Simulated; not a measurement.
A 64-atom cell of O on the C site + O on the C site in rock-salt TiC, charge 0, off equilibrium (a step of a relaxation). All values below come from PBE, PAW (plane waves to 420 eV). 4×4×4 shifted k-points, no spin polarisation. The relaxation began from host sites. No random moves were made, so the site's symmetry is held.

```
64
Lattice="8.666 0.000 0.000 0.000 8.666 0.000 0.000 0.000 8.666" Properties=species:S:1:pos:R:3 pbc="T T T"
Ti     0.000    -0.052    -0.052
Ti     0.000     2.218     2.218
Ti     2.205    -0.003     2.170
Ti     2.205     2.170    -0.003
O      0.000     0.011     2.155
O      0.000     2.155     0.011
C      2.154     0.006     0.006
C      2.154     2.160     2.160
Ti     0.000    -0.002     4.368
Ti     0.000     2.168     6.465
Ti     2.168    -0.001     6.498
Ti     2.168     2.167     4.335
C      0.000     0.006     6.503
C      0.000     2.160     4.330
C      2.160     0.000     4.327
C      2.160     2.166     6.505
Ti     0.000     4.368    -0.002
Ti     0.000     6.465     2.168
Ti     2.168     4.335     2.167
Ti     2.168     6.498    -0.001
C      0.000     4.330     2.160
C      0.000     6.503     0.006
C      2.160     4.327     0.000
C      2.160     6.505     2.166
Ti     0.000     4.334     4.334
Ti     0.000     6.499     6.499
Ti     2.168     4.335     6.498
Ti     2.168     6.498     4.335
C      0.000     4.326     6.506
C      0.000     6.506     4.326
C      2.164     4.332     4.332
C      2.164     6.501     6.501
Ti     4.333    -0.001    -0.001
Ti     4.333     2.167     2.167
Ti     6.461    -0.003     2.170
Ti     6.461     2.170    -0.003
C      4.333     0.001     2.166
C      4.333     2.166     0.001
C      6.512     0.006     0.006
C      6.512     2.160     2.160
Ti     4.333    -0.001     4.333
Ti     4.333     2.167     6.499
Ti     6.498    -0.001     6.498
Ti     6.498     2.167     4.335
C      4.333     0.001     6.501
C      4.333     2.166     4.331
C      6.506     0.000     4.327
C      6.506     2.166     6.505
Ti     4.333     4.333    -0.001
Ti     4.333     6.499     2.167
Ti     6.498     4.335     2.167
Ti     6.498     6.498    -0.001
C      4.333     4.331     2.166
C      4.333     6.501     0.001
C      6.506     4.327     0.000
C      6.506     6.505     2.166
Ti     4.333     4.333     4.333
Ti     4.333     6.499     6.499
Ti     6.498     4.335     6.498
Ti     6.498     6.498     4.335
C      4.333     4.332     6.500
C      4.333     6.500     4.332
C      6.502     4.332     4.332
C      6.502     6.501     6.501
```

Task: Which atoms (counted from 1) feel the largest forces, and how much energy is released by the end of this relaxation?

Result: 
```tsv
atom	Fx	Fy	Fz	size (eV/Å)
Ti1	0.00	-0.19	-0.19	0.27
Ti2	0.00	0.19	0.19	0.27
Ti25	0.00	0.18	0.18	0.25
Ti26	0.00	-0.18	-0.18	0.25
```
Relaxation lowers the energy by 0.023 eV.
